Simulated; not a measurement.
Start from MgO in the rock salt structure (space group Fm-3m, No. 225; a = 4.2544 Å).

The other end (x = 1) is SrO in the rock salt structure (space group Fm-3m, No. 225): 17.53 Å³/atom, gap 3.33 eV.

All numbers come from PBE, no SOC, earlier PAW set.

Sr replaces a fraction x of Mg; each row is one arrangement (x, atoms in the cell, starting space group or random), fully relaxed.

One change was made to it. Results:

| quantity | base | after |
|---|---|---|
| volume per atom | 9.63 Å³ | 12.48 Å³ |
| mixing energy | – | +0.203 eV/atom |

Problem. Which change produced these results?
A. x(Sr) = 0.333, 6 atoms, Immm
B. x(Sr) = 0.75, 8 atoms, P4/mmm
C. x(Sr) = 0.5, 8 atoms, C2/m

Solution. A, x(Sr) = 0.333, 6 atoms, Immm. For comparison, the volume per atom in the other runs: x(Sr) = 0.5, 8 atoms, C2/m gives 13.82 Å³; x(Sr) = 0.75, 8 atoms, P4/mmm gives 15.98 Å³.

Each cell is one ordered arrangement of few atoms, which overstates ordering effects compared with a random alloy. Whether these cells are dynamically stable was not tested.
